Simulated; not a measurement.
A self-consistent single point of CsBr (Pm-3m, 2 atoms in the cell) with the unnamed code.

Method: PBE-D3BJ-ATM, PAW files (plane waves; the unnamed code).

```yaml
crystal:
  lattice:
    - [4.43333, 0.00000, 0.00000]
    - [0.00000, 4.43333, 0.00000]
    - [0.00000, 0.00000, 4.43333]
  atoms:
    - { symbol: Cs, position: [0.00000, 0.00000, 0.00000] }
    - { symbol: Br, position: [0.50000, 0.50000, 0.50000] }
```

Reference input (self-consistent single point, DFT, PBE, plane waves, PAW files): basis.ecutwfc = 420 eV; kpoints.mp_grid.grid = 8 8 8; hamiltonian.xc = pbe; hamiltonian.pseudopotentials = {kind: paw} (the program's default PAW files); scf.occupations.method = gaussian; scf.occupations.width = 0.01 eV. This run's input differs from it in these lines:

```diff
@@ -15,2 +15,3 @@
   xc: pbe
+  dispersion: d3bjatm
   pseudopotentials: { paw: { folder: ./paw }, kind: paw }
```

The program printed (abridged):

```
SCF iter   1: F=—  HF=-8458.459337 eV  |F-HF|=—  |Δ(HF+E_count)|=         —  Δρ=2.65e-2  dr2=1.20e0  ethr=3.10e-3  ⟨swp⟩=7.9  Hψ=3022  notcnv=0
all-band conjugate gradients solve this SCF's bands
preconditioner: auto → Resta (q_TF=auto, 2.057 Å⁻¹)
SCF iter   2: F=—  HF=-8458.062868 eV  |F-HF|=—  |Δ(HF+E_count)|=   3.96e-1  Δρ=8.77e-3  dr2=1.35e-1  ethr=3.10e-3  ⟨swp⟩=3.7  Hψ=1128  notcnv=0
SCF iter   3: F=—  HF=-8458.018211 eV  |F-HF|=—  |Δ(HF+E_count)|=   4.47e-2  Δρ=2.84e-3  dr2=1.16e-2  ethr=8.47e-4  ⟨swp⟩=3.6  Hψ=910  notcnv=0
SCF iter   4: F=—  HF=-8458.019678 eV  |F-HF|=—  |Δ(HF+E_count)|=   1.47e-3  Δρ=5.56e-4  dr2=3.79e-4  ethr=7.27e-5  ⟨swp⟩=2.6  Hψ=1041  notcnv=0
SCF iter   5: F=—  HF=-8458.020110 eV  |F-HF|=—  |Δ(HF+E_count)|=   4.31e-4  Δρ=1.23e-4  dr2=1.91e-5  ethr=2.37e-6  ⟨swp⟩=2.0  Hψ=806  notcnv=0
SCF iter   6: F=—  HF=-8458.020111 eV  |F-HF|=—  |Δ(HF+E_count)|=   1.17e-6  Δρ=1.70e-5  dr2=2.26e-7  ethr=1.19e-7  ⟨swp⟩=2.1  Hψ=746  notcnv=0
SCF iter   7: F=-8458.020111 eV  HF=-8458.020111 eV  |F-HF|=8.38e-9  |Δ(HF+E_count)|=   4.57e-7  Δρ=2.85e-6  dr2=6.94e-9  ethr=6.25e-10  ⟨swp⟩=6.3  Hψ=2426  notcnv=0
SCF 1 converged in 7 iterations: F = -8458.020111 eV  dr2 = 6.94e-9
Free energy (F): -8458.020111 eV
Internal energy: -8458.020111 eV  (E = F + TS)
E sigma→0 (E₀):  -8458.020111 eV
Fermi energy:    4.413605 eV
--- Forces (eV/Å), atoms counted from 1 ---
  atom   1  Cs    -0.00000000     0.00000000     0.00000000
  atom   2  Br     0.00000000     0.00000000    -0.00000000
--- Stress (GPa, compression-positive) ---
       -0.979858       0.000000       0.000000
        0.000000      -0.979858      -0.000000
        0.000000       0.000000      -0.979858
  P = ⅓ Tr σ = -0.9799 GPa (-9.799 kbar)
  The stress holds the Pulay correction. Without it, at fixed plane waves, as pw.x and ABINIT print it: P = -0.9821 GPa
```

The run converged in 7 iterations. Against the reference run the pressure goes from -0.34 to -0.98 GPa and the gap on the mesh stays at 4.148 eV.

The starting cell comes from a database of computed structures (which also holds hypothetical and non-ambient phases and stackings), without a prior relaxation at this level. Its lattice was rescaled by a random factor within 2.5 % of one. The unnamed code's pressure includes its estimate of the finite-basis (Pulay) stress.

Keys are those of the unnamed code.
